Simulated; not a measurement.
Reference: Na2S (Fm-3m), r2SCAN, rigid bands (plane waves, PAW, scalar-relativistic); geometry: cell and atoms relaxed with PBEsol.

```xyz
3
Lattice="0.0000 3.2509 3.2509 3.2509 0.0000 3.2509 3.2509 3.2509 0.0000" Properties=species:S:1:pos:R:3 pbc="T T T"
Na     1.6254     1.6254     1.6254
Na     4.8763     4.8763     4.8763
S      0.0000     0.0000     0.0000
```

band gap: 3.10 eV
electron conductivity mass: 0.32 mₑ
hole conductivity mass: 2.9 mₑ
Seebeck coefficient, n-type 1e19 cm⁻³: -161 μV/K

Task: Replace Na by Rb on the same sites and relax. What happens?

Result: Rb₂S (Fm-3m): volume per atom 22.9 to 37.7 Å³; band gap falls (3.10 eV to 2.44 eV); electron conductivity mass rises (0.32 mₑ to 0.37 mₑ); hole conductivity mass rises (2.9 mₑ to 4.3 mₑ); Seebeck coefficient, n-type 1e19 cm⁻³ rises in size (-161 μV/K to -176 μV/K).

Task: Swap Na for Li, keeping the structure type. How do these values move?

Result: Li$_{2}$S (Fm-3m): volume per atom 22.9 to 15.1 Å³; band gap rises (3.10 eV to 3.86 eV); electron conductivity mass rises (0.32 mₑ to 0.40 mₑ); hole conductivity mass falls (2.9 mₑ to 1.17 mₑ); Seebeck coefficient, n-type 1e19 cm⁻³ rises in size (-161 μV/K to -278 μV/K).

Moves up to 5 % count as about the same. Masses are for dilute carriers at 300 K, harmonic means over directions unless an axis is named. Seebeck coefficients are for the stated density at 300 K, with one relaxation time for all states and whether or not that doping can be reached. Spin-orbit coupling is left out.

Formula and space group known from diffraction (Crystallography Open Database), not checked to be the room-temperature form: Li2S (Fm-3m), Na2S (Fm-3m), Rb2S (Fm-3m).
